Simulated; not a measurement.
A calculation on SiTe2 (P-3m1, No. 164, 3 atoms in the cell; start mp-2755) returned lattice constant a 3.744 Å, lattice parameter c 6.678 Å, cohesive energy 3.51 eV/atom.

Which level of theory produced these numbers?
A) PBEsol
B) r²SCAN
C) LDA
D) PBE-D3(BJ)

A, PBEsol

The others give: PBE-D3(BJ) 3.748 Å, 6.492 Å, 3.49 eV/atom; r²SCAN 3.802 Å, 7.033 Å, 3.02 eV/atom; LDA 3.723 Å, 6.507 Å, 3.93 eV/atom.

Unless a cell is named, each level is at its own relaxed cell (LDA 26.04, PBE-D3(BJ) 26.32, PBEsol 27.02, r²SCAN 29.36 Å³/atom).

Caveats: the relaxation could not lower the start's symmetry, so the cell can be a saddle point above a distorted one (PBE-D3(BJ), r²SCAN, LDA, PBEsol). The program's density-functional and Hartree–Fock values are scalar-relativistic unless marked +SOC, with PAW data made under PBE.

A start named mp-… is a Materials Project structure, which need not be a measured phase.
